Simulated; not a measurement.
**CoPtO2: pressure −2 GPa**

Base system: CoPtO2 (space group R-3m, No. 166; a = 2.854 Å, c = 17.899 Å (hexagonal axes); non-magnetic).

One thing is altered: hydrostatic tension (pressure −2 GPa).

Level of theory: plane-wave PAW DFT at the PBE level (unnamed code 420 eV), no spin-orbit coupling. k-mesh 15×15×15 (Γ-centred); smearing 0.05 eV (Fermi–Dirac).

```yaml
volume_per_atom: 10.62 Å³ (base 10.52 Å³)
density: 11.18 g/cm³ (base 11.29 g/cm³)
lattice_parameter_a: 5.413 bohr (base 5.393 bohr)
c/a ratio: 6.258 (base 6.272)
shortest_interatomic_distance: 3.625 bohr (base 3.615 bohr)
band_gap: zero (base zero)
```

Load acts through the strain it causes; cell and atoms are relaxed under it. No phonon test of stability was made. Starting moments died away, wholly or in part, for the base; another magnetic solution may exist. No Hubbard U is applied and the magnetic state is the run's own (CoPtO2 not spin-polarised; CoPtO2 non-magnetic); other magnetic orders, which need larger cells, were not tried and can change the gap. The base started in P1 and relaxed to R-3m at this level. The final runs are not spin-polarised. An odd electron count without spin: CoPtO2.
